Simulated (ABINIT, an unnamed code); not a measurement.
An unnamed-code input for a self-consistent single point of GaSb (F-43m, 2 atoms in the cell) (DFT, PBE with spin-orbit coupling, plane waves, PAW files):

Unnamed-code input:
```yaml
crystal:
  lattice:
    - [0.000000, 3.055717, 3.055717]
    - [3.055717, 0.000000, 3.055717]
    - [3.055717, 3.055717, 0.000000]
  atoms:
    - { symbol: Ga, position: [0.000000, 0.000000, 0.000000] }
    - { symbol: Sb, position: [0.750000, 0.750000, 0.750000] }
basis:
  ecutwfc: 30.9 Ry
kpoints:
  mp_grid:
    grid: [9, 9, 9]
hamiltonian:
  xc: pbe
  pseudopotentials:
    paw: { folder: ./paw }
    kind: paw_fr
magnetization:
  noncollinear: true
  spin_orbit: true
scf:
  occupations:
    method: gaussian
    width: 0.0073 Ry
output:
  forces: true
  eigenvalues: true
  stress: true
```

Q: Give the ABINIT input for the same structure, mesh, smearing and functional.

A: One input that does it (others would too):

```
# GaSb, PseudoDojo nc-fr-04 PBE standard
pp_dirpath "./"
pseudos "Ga.upf, Sb.upf"
acell 3*1.0
rprim
        -0.0000000000    5.7744682444    5.7744682444
         5.7744682444   -0.0000000000    5.7744682444
         5.7744682444    5.7744682444   -0.0000000000
natom 2
ntypat 2
znucl 31 51
typat 1 2
xred
         0.0000000000    0.0000000000    0.0000000000
         0.7500000000    0.7500000000    0.7500000000
ecut 80 Ry
nspinor 2
nspden 1
occopt 7
tsmear 0.1 eV
nband 44
kptopt 1
ngkpt 9 9 9
nshiftk 1
shiftk 0 0 0
nstep 100
tolvrs 1.0e-12
prtwf 0
prtden 0
prtvol 1
enunit 2
```

Basis, cutoffs, solver keys and any potentials are the target program's own. This input uses DFT, PBE, spin-orbit coupling, plane waves, norm-conserving pseudopotentials (PseudoDojo nc-fr-04 PBE standard). The width in Ry is rounded to four decimals. Both were run: pressure 2.53 GPa in the unnamed code and 2.55 in ABINIT. The unnamed code's pressure is the one without its finite-basis correction.

On the unnamed code: the starting cell comes from a database of computed structures (which also holds hypothetical and non-ambient phases and stackings), without a prior relaxation at this level. Its lattice was rescaled by a random factor within 2.5 % of one. The run gives no clean gap (levels at the Fermi energy touch, overlap or are partly filled at this smearing), which alone does not show that the compound is a metal.

On ABINIT: the starting cell comes from a database of computed structures (which also holds hypothetical and non-ambient phases and stackings), without a prior relaxation at this level. Its lattice was rescaled by a random factor within 2.5 % of one. The run gives no clean gap (levels at the Fermi energy touch, overlap or are partly filled at this smearing), which alone does not show that the compound is a metal.
